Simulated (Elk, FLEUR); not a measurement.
# Code comparison for Eu2N (P4_2/mnm, 6 atoms in the cell)

Self-consistent single point.

```yaml
crystal:
  lattice:
    - [6.31465, 0.00000, 0.00000]
    - [0.00000, 6.31465, 0.00000]
    - [0.00000, 0.00000, 3.60627]
  atoms:
    - { symbol: Eu, position: [0.30756, 0.30756, 0.00000], spin: 7.0 }
    - { symbol: Eu, position: [0.69244, 0.69244, 0.00000], spin: 7.0 }
    - { symbol: Eu, position: [0.19244, 0.80756, 0.50000], spin: 7.0 }
    - { symbol: Eu, position: [0.80756, 0.19244, 0.50000], spin: 7.0 }
    - { symbol: N, position: [0.00000, 0.00000, 0.00000] }
    - { symbol: N, position: [0.50000, 0.50000, 0.50000] }
```
(The spins are starting values, not results.)

All programs got the same cell, k-point mesh and kind of occupations, and the same starting moments (in FLEUR's words: jspins = 2; fermiSmearingEnergy = 0.00367493 Htr; mesh (inpgen div1-3) = 3 3 5); potentials, basis and cutoffs are each program's usual ones.

| code | model | size of the net moment (μB/atom) | cutoff |
|---|---|---|---|
| FLEUR | PBEsol, all-electron FLAPW (FLEUR), scalar-relativistic valence | 4.80 | Kmax 3.8 1/bohr |
| Elk | PBEsol, all-electron FP-LAPW, Elk's shipped species files, APW+lo basis with extra local orbitals | 4.81 | rgkmax 7.5 |

The spread over the programs that give each value: size of the net moment within 0.01 μB/atom.

The starting cell comes from a database of computed structures (which also holds hypothetical and non-ambient phases and stackings), without a prior relaxation at this level. On FLEUR's run: Spin-orbit coupling is off. The magnetic order is the one reached from the typed start; others were not searched systematically. With U or open f shells several self-consistent states can exist. The f electrons are in the valence without U or exact exchange, which can misplace them near the Fermi level. Spin-orbit terms, which matter for f shells, are left out. Values depend on the basis (sphere radii, cutoffs, local orbitals), which need not be converged.

**Question.** Why do the programs differ, and what cannot be compared?

**Answer.** Differences of this kind can come from the potentials, where these differ, and from what each basis and cutoff leave unconverged. The zero of total energies and Fermi levels follows the potentials and each program's conventions, so they are not compared here. FLEUR and Elk treat all electrons, but the usual bases taken here (sphere radii, linearisation, local orbitals, empty states) were not tested for convergence, so the values are no reference for the others. Site moments depend on each program's spheres or projections; the total moment of the cell does not.

Left out of this page: unnamed code (with a known weakness of the program); Quantum ESPRESSO (stopped by limits of time or memory).
